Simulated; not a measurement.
Starting structure for a constructed model of the (100) surface of fcc Cu, a pseudomorphic layer of Ti in the host's stacking (bottom of the slab: a bare face, its two planes held).

```yaml
crystal:
  lattice:
    - [2.56680, 0.00000, 0.00000]
    - [0.00000, 2.56680, 0.00000]
    - [0.00000, 0.00000, 28.00000]
  atoms:
    - { symbol: Cu, position: [0.50000, 0.50000, 0.29440] }
    - { symbol: Cu, position: [0.00000, 0.00000, 0.35922] }
    - { symbol: Cu, position: [0.50000, 0.50000, 0.42404] }
    - { symbol: Cu, position: [0.00000, 0.00000, 0.48886] }
    - { symbol: Cu, position: [0.50000, 0.50000, 0.55368] }
    - { symbol: Cu, position: [0.00000, 0.00000, 0.61850] }
    - { symbol: Ti, position: [0.50000, 0.50000, 0.70560] }
```

The numbers are results of PBE (plane waves to 420 eV, PAW), not measurements.

Set-up: 7 atoms, 11.5 Å thick at the start; mesh 15x15x1; 0.1 eV smearing; dipole correction on; 2 atoms held, the rest relaxed; held to the start's symmetry, so lower structures may exist; no spin, no spin-orbit, no U. Held atoms (counted from 1): 1, 2.

Problem. Which atoms move most when this structure relaxes, how far, and what energy is gained?

Solution. the energy falls by 0.23 eV. It is one candidate, not shown to be the stable structure of the face. Moves over a fifth of the largest (Å, atoms counted from 1):

```
atom    Δx    Δy     Δz
----  ----  ----  -----
Ti7   0.00  0.00  -0.40
```

Path of the relaxation:

```
step  E − E_final (eV)  largest force component (eV/Å)
----  ----------------  ------------------------------
1                0.226                           0.916
2                0.031                           0.421
3                0.005                           0.226
4                0.000                           0.013
5                0.000                           0.013
```
